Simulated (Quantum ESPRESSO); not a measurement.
A self-consistent single point of CrO2 (P4_2/mnm, 6 atoms in the cell) with Quantum ESPRESSO.

Level of theory: LDA (PZ), PSlibrary PAW (LDA) pseudopotentials (plane waves; Quantum ESPRESSO).

```xyz
6
Lattice="4.3431 0.0000 0.0000 0.0000 4.3431 0.0000 0.0000 0.0000 2.8702" Properties=species:S:1:pos:R:3 pbc="T T T"
Cr     0.0000     0.0000     1.4351
Cr     2.1715     2.1715     0.0000
O      0.8567     0.8567     0.0000
O      3.4863     3.4863     0.0000
O      1.3148     3.0282     1.4351
O      3.0282     1.3148     1.4351
```
Moments meant for the start (each program seeds them in its own way; μB, in the order of the atoms Cr Cr O O O O): 3.0 3.0 0.0 0.0 0.0 0.0.

Reference input (self-consistent single point, DFT, PBE, plane waves, PSlibrary PAW (PBE) pseudopotentials): ecutwfc = 55 Ry; ecutrho = 495 Ry; occupations = smearing; smearing = fd; degauss = 0.0099958 Ry; nspin = 2; potentials = {Cr: Cr.pbe-spn-kjpaw_psl.1.0.0.UPF, O: O.pbe-n-kjpaw_psl.0.1.UPF}; K_POINTS = automatic 5 5 7 0 0 0; conv_thr = 1e-10 Ry; mixing_beta = 0.2. This run's input differs from it in these lines:

```diff
@@ -27,4 +27,4 @@
 ATOMIC_SPECIES
-Cr    51.9961  Cr.pbe-spn-kjpaw_psl.1.0.0.UPF
-O     15.9990  O.pbe-n-kjpaw_psl.0.1.UPF
+Cr    51.9961  Cr.pz-spn-kjpaw_psl.1.0.0.UPF
+O     15.9990  O.pz-n-kjpaw_psl.1.0.0.UPF
 ATOMIC_POSITIONS crystal
```

Log, with long lists cut:

```
     Self-consistent Calculation

     iteration #  1     ecut=    55.00 Ry     beta= 0.20

     negative rho (up, down):  9.897E+01 9.940E+01

     total energy              =     331.95457181 Ry
     estimated scf accuracy    <  863754.50367945 Ry

     total magnetization       =     0.00 Bohr mag/cell
     absolute magnetization    =  1590.46 Bohr mag/cell

     iteration #  2     ecut=    55.00 Ry     beta= 0.20

     negative rho (up, down):  1.323E+02 4.995E+01

     total energy              =   -1557.90193276 Ry
     estimated scf accuracy    <  504768.59253683 Ry

     total magnetization       =     0.44 Bohr mag/cell
   [... lines left out ...]

     negative rho (up, down):  4.771E+02 4.571E+02

     total energy              =   -2392.62727517 Ry
     estimated scf accuracy    <   93606.15288435 Ry

     total magnetization       =     0.17 Bohr mag/cell
     absolute magnetization    =   761.46 Bohr mag/cell

     iteration #100     ecut=    55.00 Ry     beta= 0.20

     negative rho (up, down):  4.807E+02 4.594E+02

     total energy              =   -2382.10907392 Ry
     estimated scf accuracy    <   99067.80426718 Ry

     total magnetization       =     0.13 Bohr mag/cell
     absolute magnetization    =   779.19 Bohr mag/cell
     End of self-consistent calculation

     convergence NOT achieved after 100 iterations: stopping

   JOB DONE.
```

The run ended unconverged after 100 iterations.  The full log also holds: “c_bands:  2 eigenvalues not converged”.

The starting cell comes from a database of computed structures (which also holds hypothetical and non-ambient phases and stackings), without a prior relaxation at this level. Its lattice was rescaled by a random factor within 2.5 % of one.

Cost on one core of a shared machine: roughly 7 min.
